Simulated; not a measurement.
Al₄C₃ (R-3m, No. 166), treated with HSE06 (plane waves, PAW).

Settings: plane-wave cutoff 460 eV, 8×8×8 k mesh, Fermi–Dirac smearing 0.01 eV, scalar-relativistic PAW data made under PBE.

Computed at the level's own relaxed cell.

Task: Predict the smallest direct gap on the k points sampled, direct gap at Γ and equilibrium lattice constant a.

Result: 
- smallest direct gap on the k points sampled: 2.90 eV
- direct gap at Γ: 4.16 eV
- equilibrium lattice constant a: 3.332 Å

Computed values are for the static lattice.
